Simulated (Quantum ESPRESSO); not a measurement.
Output of a Quantum ESPRESSO run (abridged):

```
     file Ni.pbe-n-rrkjus_psl.1.0.0.UPF: wavefunction(s)  3D renormalized
     file Zr.pbe-spn-rrkjus_psl.1.0.0.UPF: wavefunction(s)  4S renormalized
     file Zn.pbe-dn-rrkjus_psl.1.0.0.UPF: wavefunction(s)  3D renormalized

     Message from routine setup:
     using ibrav=0 with symmetry is DISCOURAGED, use correct ibrav instead
     G-vector sticks info
     --------------------
     sticks:   dense  smooth     PW     G-vecs:    dense   smooth      PW
     Sum        1891    1261    367                53497    29123    4645

     bravais-lattice index     =            0
     lattice parameter (alat)  =       9.0757  a.u.
     unit-cell volume          =     528.6030 (a.u.)^3
     number of atoms/cell      =            6
     number of atomic types    =            3
     number of electrons       =        64.00
     number of Kohn-Sham states=           38
     kinetic-energy cutoff     =      55.0000  Ry
     charge density cutoff     =     330.0000  Ry
     scf convergence threshold =      1.0E-10
     mixing beta               =       0.3000
     number of iterations used =            8  plain     mixing
     Exchange-correlation= PBESOL
                           (   1   4  10   8   0   0   0)

     crystal axes: (cart. coord. in units of alat)
               a(1) = (   0.000000   0.707107   0.707107 )
               a(2) = (   0.707107   0.000000   0.707107 )
               a(3) = (   0.707107   0.707107   0.000000 )

     reciprocal axes: (cart. coord. in units 2 pi/alat)
               b(1) = ( -0.707107  0.707107  0.707107 )
               b(2) = (  0.707107 -0.707107  0.707107 )
               b(3) = (  0.707107  0.707107 -0.707107 )

     ./Ni.pbe-n-rrkjus_psl.1.0.0.UPF
     Pseudo is Ultrasoft + core correction, Zval = 10.0
     Using radial grid of 1195 points,  6 beta functions with:
     Q(r) pseudized with 0 coefficients

     ./Zr.pbe-spn-rrkjus_psl.1.0.0.UPF
   [... lines left out ...]
         6        Zn     tau(   6) = (   0.3535534   0.3535534   0.3535534  )

   Crystallographic axes

     site n.     atom                  positions (cryst. coord.)
         1        Ni     tau(   1) = (  0.6250000  0.6250000  0.6250000  )
         2        Ni     tau(   2) = (  0.1250000  0.6250000  0.6250000  )
         3        Ni     tau(   3) = (  0.6250000  0.6250000  0.1250000  )
         4        Ni     tau(   4) = (  0.6250000  0.1250000  0.6250000  )
         5        Zr     tau(   5) = (  0.0000000  0.0000000  0.0000000  )
         6        Zn     tau(   6) = (  0.2500000  0.2500000  0.2500000  )

     number of k points=    16  Gaussian smearing, width (Ry)=  0.0073
                       cart. coord. in units 2pi/alat
        k(    1) = (   0.0000000   0.0000000   0.0000000), wk =   0.0046296
        k(    2) = (   0.1178511   0.1178511  -0.1178511), wk =   0.0370370
        k(    3) = (   0.2357023   0.2357023  -0.2357023), wk =   0.0370370
   [... 13 lines left out ...]

     Dense  grid:    53497 G-vectors     FFT dimensions: (  54,  54,  54)

     Smooth grid:    29123 G-vectors     FFT dimensions: (  45,  45,  45)

     Initial potential from superposition of free atoms

     starting charge      63.9933, renormalised to      64.0000
     Self-consistent Calculation

     iteration #  1     ecut=    55.00 Ry     beta= 0.30
     Davidson diagonalization with overlap

---- Real-time Memory Report at c_bands before calling an iterative solver
           228 MiB given to the printing process from OS
           127 MiB allocation reported by mallinfo(arena+hblkhd)
------------------
     ethr =  1.00E-02,  avg # of iterations =  2.1

     total energy              =    -647.54734609 Ry
     estimated scf accuracy    <       1.21074365 Ry

     total magnetization       =     1.39 Bohr mag/cell
     absolute magnetization    =     1.75 Bohr mag/cell

     iteration #  2     ecut=    55.00 Ry     beta= 0.30
     Davidson diagonalization with overlap

---- Real-time Memory Report at c_bands before calling an iterative solver
           332 MiB given to the printing process from OS
           163 MiB allocation reported by mallinfo(arena+hblkhd)
------------------
     ethr =  1.89E-03,  avg # of iterations =  2.3

     total energy              =    -647.63276289 Ry
   [... lines left out ...]
------------------
     ethr =  2.96E-13,  avg # of iterations =  4.5

     total energy              =    -647.97865806 Ry
     estimated scf accuracy    <          1.5E-10 Ry

     total magnetization       =     0.00 Bohr mag/cell
     absolute magnetization    =     0.00 Bohr mag/cell

     iteration # 20     ecut=    55.00 Ry     beta= 0.30
     Davidson diagonalization with overlap

---- Real-time Memory Report at c_bands before calling an iterative solver
           347 MiB given to the printing process from OS
           177 MiB allocation reported by mallinfo(arena+hblkhd)
------------------
     ethr =  2.36E-13,  avg # of iterations =  2.2

     Magnetic moment per site  (integrated on atomic sphere of radius R)
     atom   1 (R=0.206)  charge=  8.5603  magn=  0.0000
     atom   2 (R=0.206)  charge=  8.5603  magn=  0.0000
     atom   3 (R=0.206)  charge=  8.5603  magn=  0.0000
     atom   4 (R=0.206)  charge=  8.5603  magn=  0.0000
     atom   5 (R=0.242)  charge=  9.4711  magn= -0.0000
     atom   6 (R=0.242)  charge= 10.9865  magn=  0.0000
     End of self-consistent calculation

 ------ SPIN UP ------------

          k = 0.0000 0.0000 0.0000 (  3695 PWs)   bands (ev):

   -34.9596 -13.0573 -13.0573 -13.0573   5.0116   6.8535   6.8535   6.8535
     6.8737   6.8737   9.1899  10.0904  10.0904  10.0904  10.5866  10.5866
    10.5866  11.0514  11.0514  12.6454  12.6454  12.6454  12.7598  12.7598
    12.8978  12.8978  12.8978  13.3768  13.3768  13.3768  14.0248  14.0248
    14.0248  14.1521  14.1521  14.2455  17.3436  18.0727

     occupation numbers
     1.0000   1.0000   1.0000   1.0000   1.0000   1.0000   1.0000   1.0000
     1.0000   1.0000   1.0000   1.0000   1.0000   1.0000   1.0000   1.0000
     1.0000   1.0000   1.0000   1.0000   1.0000   1.0000   1.0000   1.0000
     1.0000   1.0000   1.0000   1.0000   1.0000   1.0000   0.1071   0.1071
     0.1071   0.0012   0.0012   0.0000   0.0000   0.0000

          k = 0.1179 0.1179-0.1179 (  3656 PWs)   bands (ev):

   -34.9594 -13.0619 -13.0576 -13.0576   5.3215   6.8337   6.8337   6.8494
     6.8895   6.8895   9.1743   9.9365  10.1335  10.1335  10.5580  10.7337
    10.7337  11.1222  11.1222  12.3470  12.4064  12.4064  12.5698  12.5698
    12.8548  12.8869  12.9462  12.9462  13.1055  13.1055  13.9021  13.9021
    14.0248  14.4301  14.8081  14.8081  17.2832  17.8484

     occupation numbers
     1.0000   1.0000   1.0000   1.0000   1.0000   1.0000   1.0000   1.0000
     1.0000   1.0000   1.0000   1.0000   1.0000   1.0000   1.0000   1.0000
     1.0000   1.0000   1.0000   1.0000   1.0000   1.0000   1.0000   1.0000
     1.0000   1.0000   1.0000   1.0000   1.0000   1.0000   0.6894   0.6894
     0.1071   0.0000   0.0000   0.0000   0.0000   0.0000

   [... 14 blocks of this kind left out ...]

 ------ SPIN DOWN ----------

          k = 0.0000 0.0000 0.0000 (  3695 PWs)   bands (ev):

   -34.9596 -13.0573 -13.0573 -13.0573   5.0116   6.8535   6.8535   6.8535
     6.8736   6.8736   9.1899  10.0904  10.0904  10.0904  10.5866  10.5866
    10.5866  11.0514  11.0514  12.6454  12.6454  12.6454  12.7598  12.7598
    12.8978  12.8978  12.8978  13.3768  13.3768  13.3768  14.0248  14.0248
   [... lines left out ...]
     the Fermi energy is    13.9370 ev
!    total energy              =    -647.97865806 Ry
   [... lines left out ...]
     internal energy E=F+TS    =    -647.97728320 Ry

     The total energy is F=E-TS. E is the sum of the following terms:
     one-electron contribution =    -117.38451324 Ry
     hartree contribution      =     142.11535383 Ry
     xc contribution           =    -229.74773919 Ry
     ewald contribution        =    -442.96038460 Ry

     total magnetization       =     0.00 Bohr mag/cell
     absolute magnetization    =     0.00 Bohr mag/cell

     convergence has been achieved in  20 iterations

     Forces acting on atoms (cartesian axes, Ry/au):

     atom    1 type  1   force =    -0.00620893   -0.00620893   -0.00620893
     atom    2 type  1   force =    -0.00620893    0.00620893    0.00620893
     atom    3 type  1   force =     0.00620893    0.00620893   -0.00620893
     atom    4 type  1   force =     0.00620893   -0.00620893    0.00620893
     atom    5 type  2   force =     0.00000000    0.00000000    0.00000000
     atom    6 type  3   force =    -0.00000000    0.00000000    0.00000000

     Total force =     0.021508     Total SCF correction =     0.000000

          total   stress  (Ry/bohr**3)                   (kbar)     P=      -84.92
  -0.00057726  -0.00000000   0.00000000          -84.92       -0.00        0.00
  -0.00000000  -0.00057726  -0.00000000           -0.00      -84.92       -0.00
   0.00000000  -0.00000000  -0.00057726            0.00       -0.00      -84.92

   JOB DONE.
```

Problem. What input produced this log?

Solution. Other spellings and defaults could give the same log, and not every line can be read from it. The input that was run (DFT, PBEsol, plane waves, PSlibrary ultrasoft (PBE) pseudopotentials):

```fortran
&control
 calculation = 'scf',
 prefix = 'pwscf',
 outdir = './out',
 pseudo_dir = './',
 verbosity = 'high',
 tprnfor = .true.,
 tstress = .true.,
/
&system
 ibrav = 0,
 nat = 6,
 ntyp = 3,
 ecutwfc = 55,
 ecutrho = 330,
 occupations = 'smearing',
 smearing = 'gaussian',
 degauss = 0.0073499,
 nspin = 2,
 starting_magnetization(1) = 0.200,
 input_dft = 'pbesol',
/
&electrons
 conv_thr = 1.0d-10,
 mixing_beta = 0.3,
/
ATOMIC_SPECIES
Ni    58.6934  Ni.pbe-n-rrkjus_psl.1.0.0.UPF
Zr    91.2240  Zr.pbe-spn-rrkjus_psl.1.0.0.UPF
Zn    65.3800  Zn.pbe-dn-rrkjus_psl.1.0.0.UPF
ATOMIC_POSITIONS crystal
Ni    0.6250000000    0.6250000000    0.6250000000
Ni    0.1250000000    0.6250000000    0.6250000000
Ni    0.6250000000    0.6250000000    0.1250000000
Ni    0.6250000000    0.1250000000    0.6250000000
Zr    0.0000000000    0.0000000000    0.0000000000
Zn    0.2500000000    0.2500000000    0.2500000000
K_POINTS automatic
6 6 6  0 0 0
CELL_PARAMETERS angstrom
   0.0000000000     3.3960000000     3.3960000000
   3.3960000000     0.0000000000     3.3960000000
   3.3960000000     3.3960000000     0.0000000000
```

The starting cell comes from a database of published, mostly measured structures (it also holds non-ambient and calculated ones), without a prior relaxation at this level. The starting moments vanished: the run ended non-magnetic, which need not be the lowest state. With a pressure of about -8 GPa the cell is away from its equilibrium volume at this level.
